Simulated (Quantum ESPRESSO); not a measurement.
Output of a Quantum ESPRESSO run (abridged):

```
     file Ag.pz-n-kjpaw_psl.1.0.0.UPF: wavefunction(s)  5S 5P 4D renormalized
     file N.pz-n-kjpaw_psl.1.0.0.UPF: wavefunction(s)  2S 2P renormalized
     file O.pz-n-kjpaw_psl.1.0.0.UPF: wavefunction(s)  2S 2P renormalized
     G-vector sticks info
     --------------------
     sticks:   dense  smooth     PW     G-vecs:    dense   smooth      PW
     Sum        4625    2643    739               207605    89671   13211

     bravais-lattice index     =           10
     lattice parameter (alat)  =      18.1625  a.u.
     unit-cell volume          =    1627.7435 (a.u.)^3
     number of atoms/cell      =           19
     number of atomic types    =            3
     number of electrons       =       148.00
     number of Kohn-Sham states=           89
     kinetic-energy cutoff     =      55.0000  Ry
     charge density cutoff     =     385.0000  Ry
     scf convergence threshold =      1.0E-10
     mixing beta               =       0.4000
     number of iterations used =            8  plain     mixing
     Exchange-correlation= SLA  PZ   NOGX NOGC
                           (   1   1   0   0   0   0   0)

     crystal axes: (cart. coord. in units of alat)
               a(1) = (   0.500000   0.000000   0.523497 )
               a(2) = (   0.500000   0.518974   0.000000 )
               a(3) = (   0.000000   0.518974   0.523497 )

     reciprocal axes: (cart. coord. in units 2 pi/alat)
               b(1) = (  1.000000 -0.963440  0.955116 )
               b(2) = (  1.000000  0.963440 -0.955116 )
               b(3) = ( -1.000000  0.963440  0.955116 )

     ./Ag.pz-n-kjpaw_psl.1.0.0.UPF
     Pseudo is Projector augmented-wave + core cor, Zval = 11.0
     Shape of augmentation charge: PSQ
     Using radial grid of 1237 points,  6 beta functions with:
     Q(r) pseudized with 0 coefficients

     ./N.pz-n-kjpaw_psl.1.0.0.UPF
     Pseudo is Projector augmented-wave + core cor, Zval =  5.0
   [... lines left out ...]
        k(    2) = (   0.8333333  -0.4817199  -0.4775580), wk =   0.1481481
        k(    3) = (   0.5000000  -0.1605733  -0.1591860), wk =   0.1481481
        k(    4) = (  -0.5000000  -0.4817199   0.7959300), wk =   0.1481481
        k(    5) = (   0.1666667  -1.1240132   0.1591860), wk =   0.1481481
        k(    6) = (  -0.1666667  -0.8028666   0.4775580), wk =   0.1481481
        k(    7) = (  -0.1666667  -0.1605733   0.4775580), wk =   0.1481481
        k(    8) = (   0.5000000  -0.8028666  -0.1591860), wk =   0.1481481
        k(    9) = (   0.1666667  -0.4817199   0.1591860), wk =   0.1481481
        k(   10) = (  -0.5000000   0.8028666  -0.4775580), wk =   0.1481481
        k(   11) = (   0.1666667   0.1605733  -1.1143021), wk =   0.1481481
        k(   12) = (  -0.1666667   0.4817199  -0.7959300), wk =   0.1481481
        k(   13) = (  -1.1666667   0.1605733   0.1591860), wk =   0.1481481
        k(   14) = (  -0.5000000  -0.4817199  -0.4775580), wk =   0.0740741

     Dense  grid:   207605 G-vectors     FFT dimensions: (  90,  81,  90)

     Smooth grid:    89671 G-vectors     FFT dimensions: (  64,  64,  64)

     Initial potential from superposition of free atoms

     starting charge     147.9980, renormalised to     148.0000
     Self-consistent Calculation

     iteration #  1     ecut=    55.00 Ry     beta= 0.40
     Davidson diagonalization with overlap
     ethr =  1.00E-02,  avg # of iterations =  2.3

     total energy              =   -2890.52640863 Ry
     estimated scf accuracy    <       4.39822440 Ry

     iteration #  2     ecut=    55.00 Ry     beta= 0.40
     Davidson diagonalization with overlap
     ethr =  2.97E-03,  avg # of iterations =  2.0

     total energy              =   -2891.05411296 Ry
     estimated scf accuracy    <       6.18712901 Ry

     iteration #  3     ecut=    55.00 Ry     beta= 0.40
     Davidson diagonalization with overlap
     ethr =  2.97E-03,  avg # of iterations =  2.0

     total energy              =   -2892.24830775 Ry
     estimated scf accuracy    <       1.09338283 Ry

   [... 16 blocks of this kind left out ...]

     iteration # 20     ecut=    55.00 Ry     beta= 0.40
     Davidson diagonalization with overlap
     ethr =  1.44E-12,  avg # of iterations =  3.2

     total energy              =   -2892.32573746 Ry
     estimated scf accuracy    <          3.7E-10 Ry

     iteration # 21     ecut=    55.00 Ry     beta= 0.40
     Davidson diagonalization with overlap
     ethr =  2.50E-13,  avg # of iterations =  4.7
     End of self-consistent calculation

          k = 0.1667 0.1606 0.1592 ( 11232 PWs)   bands (ev):

   -19.3127 -13.8297 -13.7523 -11.0186 -10.4426 -10.3902 -10.3731 -10.1286
   -10.1053 -10.0721  -9.9024  -3.2038  -1.7761  -1.2775  -1.2337   0.4573
     0.5009   0.5449   0.5794   0.7048   0.7496   0.7962   0.8738   0.8922
     2.0371   2.1494   2.3874   2.6237   2.6590   2.7547   2.8225   2.9704
     3.0650   3.1280   3.1677   3.2450   3.3619   3.4104   3.5307   3.5974
     3.6315   3.6989   3.7986   3.8356   3.9110   3.9655   4.0048   4.1104
     4.1541   4.2159   4.2578   4.2996   4.3354   4.3791   4.4237   4.5841
     4.6221   4.7147   4.8237   4.8464   5.1274   5.2466   5.2716   5.2865
     5.3447   5.4129   5.6519   5.7244   5.7578   6.0803   6.3135   6.4523
     6.5141   7.7760   7.8713   7.9009   8.7207   8.7721   8.9465   9.4244
    10.0188  13.1380  13.5594  13.8269  13.9814  14.1503  14.4162  14.5884
    14.7698

          k = 0.8333-0.4817-0.4776 ( 11212 PWs)   bands (ev):

   -19.3121 -13.8318 -13.7545 -10.8185 -10.5785 -10.3799 -10.2929 -10.2269
   -10.1641 -10.0473  -9.9675  -3.1935  -1.7973  -1.2459  -1.2052   0.5012
     0.5927   0.7595   0.9039   0.9625   1.0319   1.1499   1.2585   1.3009
     1.7201   1.8084   1.8964   2.1963   2.3375   2.3914   2.4289   2.6210
     2.7361   2.8330   2.9268   2.9506   3.0734   3.2496   3.3514   3.4491
     3.5622   3.6051   3.7210   3.8009   3.8465   3.8956   4.0160   4.0974
     4.1328   4.1835   4.2839   4.3568   4.4400   4.5213   4.8136   4.8451
     4.9319   4.9846   5.0485   5.1135   5.2060   5.3602   5.4298   5.5286
     5.6126   5.6857   5.7356   5.7557   5.8712   6.3988   6.4802   6.7016
     6.7679   7.2418   7.6209   7.9144   8.3008   8.3099   8.6858   9.6504
    11.1461  12.4891  12.9384  13.6483  13.9911  14.1562  14.4994  14.7217
    14.9058

   [... 12 blocks of this kind left out ...]

     the Fermi energy is     7.5322 ev

!    total energy              =   -2892.32573746 Ry
     estimated scf accuracy    <          3.6E-11 Ry
     smearing contrib. (-TS)   =      -0.00226848 Ry
     internal energy E=F+TS    =   -2892.32346897 Ry

   [... lines left out ...]
     atom    7 type  1   force =    -0.00000000    0.00000000   -0.00001169
     atom    8 type  2   force =    -0.00000000    0.00000000   -0.00333820
     atom    9 type  3   force =     0.00000000   -0.00152701    0.00124391
     atom   10 type  3   force =     0.00000000    0.00152701    0.00124391
     atom   11 type  3   force =     0.00517543   -0.00232001   -0.00218948
     atom   12 type  3   force =    -0.00517543    0.00232001   -0.00218948
     atom   13 type  3   force =    -0.00517543   -0.00232001   -0.00218948
     atom   14 type  3   force =     0.00517543    0.00232001   -0.00218948
     atom   15 type  3   force =     0.00537130   -0.00234127    0.00178024
     atom   16 type  3   force =    -0.00537130    0.00234127    0.00178024
     atom   17 type  3   force =    -0.00537130   -0.00234127    0.00178024
     atom   18 type  3   force =     0.00537130    0.00234127    0.00178024
     atom   19 type  3   force =    -0.00000000    0.00000000    0.00380216

     Total force =     0.019370     Total SCF correction =     0.000014

          total   stress  (Ry/bohr**3)                   (kbar)     P=      -62.07
  -0.00041511  -0.00000000   0.00000000          -61.06       -0.00        0.00
  -0.00000000  -0.00042887   0.00000000           -0.00      -63.09        0.00
   0.00000000   0.00000000  -0.00042182            0.00        0.00      -62.05

   JOB DONE.
```

### Question
Reconstruct the input of this run. The lines left out hold the smearing (cold, 0.0147 Ry wide) and the atomic positions, which are, in crystal coordinates:

```
Ag    0.99520    0.49798    0.50202
Ag    0.50202    0.00480    0.99520
Ag    0.99638    0.00362    0.48994
Ag    0.48994    0.51006    0.99638
Ag    0.99688    0.50312    0.99688
Ag    0.49688    0.00312    0.49688
Ag    0.49535    0.50465    0.49535
N     0.01528    0.98472    0.01528
O     0.06383    0.93617    0.84421
O     0.84421    0.15579    0.06383
O     0.35342    0.36138    0.91666
O     0.91666    0.36854    0.35342
O     0.63862    0.64658    0.63146
O     0.63146    0.08334    0.63862
O     0.07459    0.63575    0.64193
O     0.64193    0.64773    0.07459
O     0.36425    0.92541    0.35227
O     0.35227    0.35807    0.36425
O     0.14079    0.85921    0.14079
```

### Answer
Other spellings and defaults could give the same log, and not every line can be read from it. The input that was run (DFT, LDA (PZ), plane waves, PSlibrary PAW (LDA) pseudopotentials):

```fortran
&CONTROL
  calculation = 'scf'
  prefix = 'scf'
  outdir = './work'
  pseudo_dir = './'
  tprnfor = .true.
  tstress = .true.
/
&SYSTEM
  ibrav = 10
  celldm(1) = 18.162497934
  celldm(2) = 1.03794747367
  celldm(3) = 1.04699318918
  nat = 19
  ntyp = 3
  ecutwfc = 55
  ecutrho = 385
  occupations = 'smearing'
  smearing = 'cold'
  degauss = 0.0147
/
&ELECTRONS
  conv_thr = 1.0d-10
  mixing_beta = 0.4
/
ATOMIC_SPECIES
Ag   107.8682  Ag.pz-n-kjpaw_psl.1.0.0.UPF
N     14.0070  N.pz-n-kjpaw_psl.1.0.0.UPF
O     15.9990  O.pz-n-kjpaw_psl.1.0.0.UPF
ATOMIC_POSITIONS {crystal}
Ag    0.995200000    0.497980000    0.502020000
Ag    0.502020000    0.004800000    0.995200000
Ag    0.996380000    0.003620000    0.489940000
Ag    0.489940000    0.510060000    0.996380000
Ag    0.996880000    0.503120000    0.996880000
Ag    0.496880000    0.003120000    0.496880000
Ag    0.495350000    0.504650000    0.495350000
N     0.015280000    0.984720000    0.015280000
O     0.063830000    0.936170000    0.844210000
O     0.844210000    0.155790000    0.063830000
O     0.353420000    0.361380000    0.916660000
O     0.916660000    0.368540000    0.353420000
O     0.638620000    0.646580000    0.631460000
O     0.631460000    0.083340000    0.638620000
O     0.074590000    0.635750000    0.641930000
O     0.641930000    0.647730000    0.074590000
O     0.364250000    0.925410000    0.352270000
O     0.352270000    0.358070000    0.364250000
O     0.140790000    0.859210000    0.140790000
K_POINTS {automatic}
3 3 3  1 1 1
```

The starting cell comes from a database of computed structures (which also holds hypothetical and non-ambient phases and stackings), without a prior relaxation at this level. With a pressure of about -6 GPa the cell is away from its equilibrium volume at this level. The run gives no clean gap (levels at the Fermi energy touch, overlap or are partly filled at this smearing), which alone does not show that the compound is a metal.
